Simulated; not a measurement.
A set of cells, compared by their band gap.

Cell A: ZnO (wurtzite, P6₃mc), 4 atoms in the cell, k-point mesh 12×12×8 on the run's own vectors.
```
ZnO
1.0
    3.27936     0.00000     0.00000
   -1.63968     2.84001     0.00000
    0.00000     0.00000     5.29357
Zn O
2 2
Direct
  0.66667   0.33333   0.50061
  0.33333   0.66667   0.00061
  0.66667   0.33333   0.87970
  0.33333   0.66667   0.37970
```

Cell B: MgO (rock salt, Fm-3m), 2 atoms in the cell, k-point mesh 14×14×14 on the run's own vectors.
```
MgO
1.0
    0.00000     2.12679     2.12679
    2.12679     0.00000     2.12679
    2.12679     2.12679     0.00000
Mg O
1 1
Direct
  0.00000   0.00000   0.00000
  0.50000   0.50000   0.50000
```

All numbers come from an electronic-structure code, plane waves with PAW, the program's default PAW set, cutoff 420 eV, 500 eV for r2SCAN. The structures are at rest with PBE; other levels are single points on them. Neutral cells; Fermi-Dirac smearing of at most 0.05 eV in the solids, energies taken to zero width. The lattices are those relaxed with PBE, so at other levels the solids can be strained, which adds to the spread. A dispersion term ran beside these levels; it doesn't touch the electrons. Gaps are highest filled to lowest empty Kohn-Sham level on the run's k-point mesh, states of defects and surfaces included; edges off the mesh make the true gap smaller, and under 0.08 eV counts as none; a gap is called direct where the least direct separation is within 0.02 eV of it.

Problem. Give the band gap (eV) at the level r2SCAN, cell by cell.

Solution. 
| system | r2SCAN |
|---|---|
| A | 1.17 (direct) |
| B | 5.34 (direct) |

With r2SCAN the value of B exceeds that of A by 4.17 eV.

Problem. Does the picture change with the functional?

Solution. 
| cell | PBE |
|---|---|
| A | 0.74 (direct) |
| B | 4.46 (direct) |

With PBE the value of B exceeds that of A by 3.72 eV.
